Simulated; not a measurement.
**InAgTe2 under a change: isotropic strain +2.25 %**

Start from InAgTe2 in the chalcopyrite structure (space group I-42d, No. 122; a = 6.569 Å, c = 12.999 Å).

Now apply this change: the cell is scaled by 1.0225 in all directions; the atoms relax in the strained cell.

All numbers come from Kohn–Sham DFT with the PBE functional, run with PAW and 420 eV plane waves, no spin-orbit coupling. Settings: 7×7×7 k-points, 0.05 eV Fermi–Dirac smearing.

```tsv
quantity	base	changed	shift
volume per atom	35.06 Å³	37.48 Å³	+2.42 Å³
shortest interatomic distance	2.813 Å	2.886 Å	+0.073 Å
energy relative to the base (free energy F)	0 meV/atom	+17 meV/atom	+17 meV/atom
pressure (mean of the normal stresses, compression positive)	0.01 GPa	-2.06 GPa	-2.062 GPa
band gap (uncertain: the Fermi level lies in a band; both cells)	0.05 eV	at most 0.06 eV (the conduction band falls away from Γ in the plane)	not resolved
largest internal atomic displacement	–	0.017 Å	–
```

Spin-orbit coupling, missing from the scalar runs, can matter with Te. Whether these cells are dynamically stable was not tested. The zero or small gap of InAgTe2 can change with the level of theory.
